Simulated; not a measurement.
Consider this model of amorphous Si21O42 on fcc Ir (111). The frame is taken from a snapshot of dynamics held at 1485 K (mean kinetic temperature of the stretch 1613 K), run with the CHGNet potential and a short-range wall. O atoms were pushed apart under 1.9 Å during the dynamics, to hinder bonds among them. The film was packed at a set density and make-up, and crystal atoms are held in the hot stages. The stretch lasted under a few ps.

```xyz
111
Lattice="8.2116 0.0000 0.0000 0.0000 9.4819 0.0000 0.0000 0.0000 21.2297" Properties=species:S:1:pos:R:3 pbc="T T T"
Ir     0.1019     1.3642     0.2019
Ir     1.1230     3.7629     0.3156
Ir     0.1447     6.0152     0.0258
Ir     1.2502     8.4074    21.1035
Ir     2.6951     1.4815     0.2053
Ir     4.2361     3.7880     0.4648
Ir     2.7448     6.0820     0.2134
Ir     3.6919     8.6023     0.3832
Ir     5.4130     1.2672     0.2325
Ir     6.8604     3.9662     0.4865
Ir     5.4514     6.0574     0.0576
Ir     6.6048     8.4571    21.2277
Ir     1.3686     0.7902     2.5349
Ir     0.0000     3.1606     2.5349
Ir     1.3686     5.5311     2.5349
Ir     0.0000     7.9016     2.5349
Ir     4.1058     0.7902     2.5349
Ir     2.7372     3.1606     2.5349
Ir     4.1058     5.5311     2.5349
Ir     2.7372     7.9016     2.5349
Ir     6.8430     0.7902     2.5349
Ir     5.4744     3.1606     2.5349
Ir     6.8430     5.5311     2.5349
Ir     5.4744     7.9016     2.5349
Ir     0.0000     0.0000     4.7698
Ir     1.3686     2.3705     4.7698
Ir     0.0000     4.7410     4.7698
Ir     1.3686     7.1114     4.7698
Ir     2.7372     0.0000     4.7698
Ir     4.1058     2.3705     4.7698
Ir     2.7372     4.7410     4.7698
Ir     4.1058     7.1114     4.7698
Ir     5.4744     0.0000     4.7698
Ir     6.8430     2.3705     4.7698
Ir     5.4744     4.7410     4.7698
Ir     6.8430     7.1114     4.7698
Ir     8.1347     1.3878     6.9734
Ir     1.2945     3.7517     7.0862
Ir     8.0929     6.1287     6.9369
Ir     1.2679     8.7257     6.7733
Ir     2.4982     1.3546     7.1357
Ir     4.2696     3.7691     7.0326
Ir     2.4673     6.2890     7.0771
Ir     4.0407     8.4923     7.1143
Ir     5.2653     1.5072     7.1255
Ir     6.9575     3.8897     7.0997
Ir     5.2639     6.2726     7.1644
Ir     6.5559     8.8077     7.1200
Si     8.0570     3.8464    19.3480
Si     0.8734     2.0376    13.6815
Si     7.6482     0.5772    12.0384
Si     5.6786     1.4908    16.4850
Si     5.9229     5.8106    10.7840
Si     7.1696     3.7555    15.3798
Si     3.4867     7.5802    10.3607
Si     0.5794     7.5771    17.7321
Si     0.4300     7.0427    11.1127
Si     6.4438     6.3840    19.3478
Si     4.3267     3.6466    10.2931
Si     5.1026     1.1301    13.7108
Si     2.9892     4.2880    18.5537
Si     3.8486     8.1464    13.1337
Si     1.4425     5.1479    16.3778
Si     1.0576     7.0684    14.1000
Si     3.6342     3.6971    13.1167
Si     5.7319     2.0049    19.3978
Si     5.3686     5.6324    13.7954
Si     5.0708     0.6078    10.1862
Si     0.1994     9.2775    15.6013
O      5.8210     4.2745    10.0918
O      4.9062     7.2274    14.1153
O      2.0326     7.1113    10.1872
O      1.8562     5.8962    15.0233
O      4.8992     0.5649    15.2315
O      7.3869     6.3315    10.5309
O      5.5659     0.2046     8.5987
O      6.6324     0.7228    13.3966
O      7.1768     0.5687    16.4580
O      3.4636     4.2812    11.5496
O      8.0362     7.7487    15.0186
O      4.4072     3.8211    19.1814
O      7.1468     7.2001    18.0723
O      0.4756     1.7510    12.0869
O      6.0519     2.9841    16.1805
O      3.2959     4.1194     9.0213
O      2.7481     4.2849    16.9322
O      4.1583     0.2436    12.8702
O      4.9268     2.7626    13.6022
O      6.5067     5.3319    14.9302
O      1.4783     7.9083    19.1368
O      4.4571     7.6835    11.7120
O      1.2198     6.2142    17.3232
O      0.2416     8.6563    11.9080
O      3.6568     9.1005     9.7514
O      0.9322     0.6244    14.3392
O      1.4074     3.4163    19.0812
O      7.2672     2.4180    18.9632
O      2.4766     5.6663    19.5387
O      7.7632     3.0817    14.0630
O      3.9705     4.8167    14.1349
O      1.2281     8.7142    16.7837
O      6.0983     5.1572    12.3955
O      0.6836     6.4377    12.6380
O      6.5478     0.5524    10.8269
O      2.2841     8.0498    13.6369
O      5.0927     1.2206    18.0228
O      4.8036     6.4753     9.8671
O      7.2079     5.0257    18.7216
O      2.1912     2.9906    13.5644
O      4.4851     2.0422    10.5241
O      0.1997     4.0322    16.2689
```

Method: PBE, scalar-relativistic without spin-orbit coupling (plane waves to 420 eV, PAW). Sampling: a 2×2×1 Γ-centred mesh; Fermi-Dirac width 0.1 eV; no spin polarisation.

**Question.** What static pressure (without the ions' kinetic part) does the frame have on this sampling and cutoff?

**Answer.** -0.56 GPa

**Question.** List the forces that the calculation returns.

**Answer.** 
| atom | Fx | Fy | Fz |
|---|---|---|---|
| Ir1 | -1.29 | -1.07 | 1.59 |
| Ir2 | 3.40 | -1.34 | 0.28 |
| Ir3 | -1.56 | 2.58 | 1.43 |
| Ir4 | -0.95 | 0.05 | -1.01 |
| Ir5 | 0.32 | 0.40 | 1.48 |
| Ir6 | -1.40 | -0.21 | -2.15 |
| Ir7 | 0.35 | 0.08 | 0.61 |
| Ir8 | 3.15 | 0.45 | -1.00 |
| Ir9 | -0.15 | 0.30 | 0.54 |
| Ir10 | -1.25 | -2.00 | -1.53 |
| Ir11 | -0.92 | 1.68 | 1.44 |
| Ir12 | 0.83 | 0.27 | 1.51 |
| Ir13 | -0.35 | -0.27 | -0.40 |
| Ir14 | 0.36 | -0.44 | 1.22 |
| Ir15 | 0.07 | -0.10 | -0.24 |
| Ir16 | -0.22 | -0.12 | -0.55 |
| Ir17 | -0.26 | -0.44 | 0.21 |
| Ir18 | -0.30 | -0.10 | 0.01 |
| Ir19 | -0.07 | 0.01 | -0.23 |
| Ir20 | -0.72 | -0.70 | 1.27 |
| Ir21 | 0.07 | -0.14 | -0.17 |
| Ir22 | 0.12 | -0.79 | 1.84 |
| Ir23 | 0.02 | 0.95 | 0.79 |
| Ir24 | 0.10 | -0.16 | -0.31 |
| Ir25 | -1.03 | -0.05 | -1.47 |
| Ir26 | -0.02 | -0.14 | 0.26 |
| Ir27 | -0.05 | -0.46 | -0.17 |
| Ir28 | -0.17 | -0.57 | -0.64 |
| Ir29 | 0.36 | 0.04 | -0.48 |
| Ir30 | 0.00 | -0.12 | 0.49 |
| Ir31 | 0.01 | -0.31 | 0.27 |
| Ir32 | -0.16 | -0.04 | 0.44 |
| Ir33 | -0.31 | 0.08 | -0.92 |
| Ir34 | -0.05 | -0.14 | 0.22 |
| Ir35 | -0.06 | -0.24 | 0.92 |
| Ir36 | -0.25 | 0.17 | 0.58 |
| Ir37 | -0.38 | 1.54 | -0.03 |
| Ir38 | 0.57 | 0.70 | -1.05 |
| Ir39 | 0.35 | 0.96 | 0.33 |
| Ir40 | -0.05 | -2.42 | 2.71 |
| Ir41 | 1.43 | 1.86 | -1.14 |
| Ir42 | -2.35 | 1.80 | 0.59 |
| Ir43 | 1.06 | 0.23 | -1.28 |
| Ir44 | -1.98 | 0.44 | -1.61 |
| Ir45 | -0.09 | 0.59 | -1.62 |
| Ir46 | -1.73 | -0.33 | -1.23 |
| Ir47 | 0.91 | -0.82 | -1.62 |
| Ir48 | 3.17 | -2.82 | -1.69 |
| Si49 | 0.17 | -1.68 | 1.44 |
| Si50 | -1.24 | 5.14 | -2.42 |
| Si51 | -2.77 | -1.96 | -0.17 |
| Si52 | 1.12 | -5.61 | 0.45 |
| Si53 | -0.50 | -4.48 | 1.28 |
| Si54 | -1.25 | 4.01 | -2.60 |
| Si55 | 5.14 | 0.23 | -1.50 |
| Si56 | -0.82 | 1.22 | 5.21 |
| Si57 | 3.66 | 3.41 | 3.81 |
| Si58 | 2.32 | 0.56 | -0.91 |
| Si59 | -1.77 | 0.83 | -3.19 |
| Si60 | 2.25 | 1.79 | 2.21 |
| Si61 | -2.25 | 0.80 | 3.20 |
| Si62 | 0.54 | -1.34 | 3.36 |
| Si63 | 1.32 | -6.99 | -5.23 |
| Si64 | 0.89 | -1.80 | 0.21 |
| Si65 | -2.04 | -2.26 | -0.71 |
| Si66 | -1.31 | 0.09 | -1.41 |
| Si67 | 0.59 | 1.49 | 2.23 |
| Si68 | -0.53 | -1.07 | -2.67 |
| Si69 | -1.67 | 0.45 | 1.54 |
| O70 | 0.18 | 0.10 | 0.60 |
| O71 | -0.84 | 0.43 | -1.47 |
| O72 | -5.58 | -1.42 | 1.73 |
| O73 | -1.61 | 0.98 | -2.20 |
| O74 | 0.00 | 2.54 | 2.38 |
| O75 | 1.40 | 1.10 | -1.83 |
| O76 | 0.49 | 1.14 | 2.08 |
| O77 | 1.59 | -0.63 | -1.39 |
| O78 | 0.72 | 0.18 | -1.42 |
| O79 | 0.67 | -1.11 | 1.81 |
| O80 | 0.95 | 0.47 | -1.84 |
| O81 | 0.23 | -1.59 | -0.33 |
| O82 | 0.79 | 2.54 | -0.66 |
| O83 | 1.10 | 0.97 | 0.22 |
| O84 | -1.32 | 0.43 | 0.47 |
| O85 | 1.86 | -1.23 | 0.19 |
| O86 | 0.39 | 0.13 | 0.57 |
| O87 | -2.41 | -0.65 | -1.48 |
| O88 | -0.72 | -1.89 | -1.57 |
| O89 | 0.56 | -2.56 | 0.59 |
| O90 | -1.49 | 1.06 | 0.43 |
| O91 | -1.91 | -0.73 | 0.23 |
| O92 | -1.37 | 4.10 | 4.85 |
| O93 | -0.19 | -1.76 | -2.27 |
| O94 | 0.75 | 0.29 | 2.30 |
| O95 | 0.00 | -1.40 | 3.02 |
| O96 | 1.67 | 0.69 | -1.32 |
| O97 | -0.22 | 0.44 | -0.65 |
| O98 | 1.48 | -1.27 | -1.80 |
| O99 | 1.76 | -1.97 | -0.60 |
| O100 | 0.78 | 2.89 | 0.56 |
| O101 | -0.70 | 1.72 | -1.33 |
| O102 | -1.57 | 2.48 | -1.11 |
| O103 | -0.24 | -1.41 | -0.71 |
| O104 | -0.28 | -0.36 | 0.19 |
| O105 | 2.01 | 0.38 | -0.34 |
| O106 | 0.48 | 1.07 | -0.85 |
| O107 | -2.42 | 1.87 | -1.31 |
| O108 | -0.47 | -0.69 | -0.89 |
| O109 | 0.75 | -0.44 | 0.26 |
| O110 | -0.58 | 0.15 | 0.25 |
| O111 | 2.94 | 1.33 | 1.99 |
(forces in eV/Å)
